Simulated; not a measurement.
Start from SnO$_{2}$ in the rutile structure (space group P4_2/mnm, No. 136; a = 4.8275 Å, c = 3.2382 Å).

Levels (PAW): PBE (420 eV, no spin-orbit coupling); r2SCAN (500 eV, no spin-orbit coupling); HSE06 (420 eV, spin-orbit coupling left out); PBE+SOC (420 eV, with spin-orbit coupling).

One geometry, relaxed with PBE, under each level:

The gap is direct at Γ at every level.

The valence-band top lists the three highest levels at Γ (Kramers pairs under SOC), from the VBM.

| level | band gap | lowest conduction level above the VBM at special points | valence-band top at Γ | pressure |
|---|---|---|---|---|
| PBE | 0.68 eV | Γ 0.68 eV; X 3.89 eV; M 4.28 eV; A 4.36 eV | 0.00, -0.74, -0.74 eV | 0.00 GPa |
| r2SCAN | 1.33 eV | Γ 1.33 eV; X 4.55 eV; M 4.97 eV; A 5.12 eV | – | -7.61 GPa |
| HSE06 | 2.37 eV | Γ 2.37 eV; X 5.73 eV; M 6.21 eV | – | – |
| PBE+SOC | 0.69 eV | Γ 0.69 eV; X 3.89 eV; M 4.29 eV; A 4.36 eV | 0.00, -0.72, -0.75 eV | -0.04 GPa |

Higher levels are single points at the geometry relaxed with the first level. HSE06 gaps are upper bounds (no full band path). The spin-orbit shifts are approximate. Relaxations keep the symmetry of their start, so a distortion to a lower symmetry or another phase is not found.
